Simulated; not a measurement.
Consider CsPbBr3 in the cubic perovskite structure (space group Pm-3m, No. 221; a = 6.0028 Å). Axes: x, y, z lie along the cube axes.

Method: PBE, scalar-relativistic without spin-orbit coupling.

Before the change:

The band gap is 1.78 eV.

Perturbation: uniaxial strain ε_zz = +5.95 %, all other strain components held at zero; the atoms relax in the strained cell.

Question: What happens to the energy relative to the base?

Answer: The energy grows by 16 meV/atom.

Question: How does this affect the electron mass?

Answer: The electron mass comes out as 0.11 mₑ along z, 0.83 mₑ across (at R).

Question: Estimate the effect on the band gap.

Answer: The band gap shrinks by 0.05 eV (1.78 eV → 1.73 eV).

Spin-orbit coupling, missing from the scalar runs, can matter with Pb. Masses are band curvatures over ±0.01 Å⁻¹ around the edge. No phonon test of stability was made. Many cubic perovskites are stable only at high temperature; tilts and polar distortions were not tested. This is not the structure that CsPbBr3 has at room temperature and ambient pressure.
